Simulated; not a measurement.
## A computed series for Tl: response to strain

The parent structure is Tl in the hcp (Mg type) structure (space group P6_3/mmc, No. 194; relaxed with 0.1 eV smearing).

```
CELL_PARAMETERS angstrom
      3.47606     0.00000     0.00000
     -1.73803     3.01036     0.00000
      0.00000     0.00000     5.47151
ATOMIC_POSITIONS crystal
  Tl 0.66667 0.33333 0.75000
  Tl 0.33333 0.66667 0.25000
```

Strains are applied to the cell and any free atomic positions relax.

Computed with PBEsol (PAW, no spin-orbit coupling).

Notes on the quantities. energy relative to the base: free energy F; pressure: mean of the normal stresses, compression positive.

```csv
case,energy relative to the base,pressure,volume per atom
base,0 meV/atom,0.0 GPa,28.63 Å³
isotropic strain −3.00 %,+30 meV/atom,4.2 GPa,26.13 Å³
isotropic strain −2.50 %,+20 meV/atom,3.4 GPa,26.53 Å³
isotropic strain −2.00 %,+13 meV/atom,2.6 GPa,26.94 Å³
isotropic strain −1.50 %,+7.0 meV/atom,1.9 GPa,27.36 Å³
isotropic strain −1.00 %,+3.1 meV/atom,1.2 GPa,27.78 Å³
isotropic strain −0.50 %,+0.7 meV/atom,0.6 GPa,28.20 Å³
isotropic strain +1.00 %,+2.8 meV/atom,-1.0 GPa,29.49 Å³
isotropic strain +1.50 %,+6.1 meV/atom,-1.4 GPa,29.94 Å³
isotropic strain +2.50 %,+16 meV/atom,-2.2 GPa,30.83 Å³
```

Stability against distortions was not tested.
